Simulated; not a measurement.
Cost and result by functional for the adsorption energy of NH3 on the 1x1 (100) surface of fcc Cu, one in a 2x2 cell, started at the site 'top Cu', in the program (plane waves, PAW). Single points on the PBE structure, on one kind of machine; costs are rough ratios of the slab run's core time (references not counted) to the cheapest single point. r2SCAN's cost holds its higher cutoff (500 against 420 eV). Differences are taken against r2SCAN for comparison alone: no measured value is at hand, so the table doesn't rank accuracy.

Model: 20-atom slab, 5.3 Å thick at the start under the adsorbate (thin: gaps and levels are the slab's own), 6x6x1 mesh, Fermi-Dirac 0.1 eV, dipole correction, 8 atoms held, the rest relaxed; start symmetry kept, larger cells not searched; no spin, no spin-orbit, no U, no dispersion correction. At the end it is bonded to Cu. In PBE it is, or lies within 0.03 eV of, the lowest of the starts that converged. These notes are the PBE run's. Adsorption energies are against NH3(g). A negative adsorption energy means that the adsorbate is more stable on the surface than in its reference.

| functional | relative cost | adsorption energy (eV) | less r2SCAN (eV) |
|---|---|---|---|
| RPBE | 1 | -0.15 | 0.38 |
| r2SCAN | 2 | -0.52 | 0.00 |
| PBE (the relaxed run's value) | – | -0.38 | 0.14 |

The values span 0.38 eV, while the single points' costs differ by a factor of roughly 2. Differences are of unrounded values.

The program is a code for electronic structure.
